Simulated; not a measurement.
# A constructed model of the (111)A surface of zinc-blende GaAs, from a spin-polarised start, Ga-terminated, 2x2 Ga adatom started at T1 (bottom of the slab: 3 H on 4 bottom sites)

The numbers are results of PBE (plane waves to 420 eV, PAW), not measurements.

Slab: 36 atoms, 14.9 Å thick at the start with caps and adatoms; k 3x3x1, smearing 0.025 eV, dipole-corrected; 8 atoms held, the rest relaxed; held to the start's symmetry, so lower structures may exist; spin-polarised from one start with parallel moments (other orders not tried), no spin-orbit, no U. The starting moment vanished. The adatom didn't stay at T1: it slid off towards a T4 site (largest displacement 1.85 Å), and the values below are for the structure where it ended. In PBE this relaxed structure lies 0.15 eV a 1x1 cell over the lowest computed structure of the same composition (2x2 Ga adatom at T4).

| Property | Value |
|---|---|
| gap of the slab on its k-mesh | 0.46 eV |
| highest filled level below the top vacuum level | 4.31 eV |
| energy released by relaxation | 1.71 eV |
| magnetic moment of the cell | 0.00 μB |
| cost | about 4 core-hours (a rough figure) |
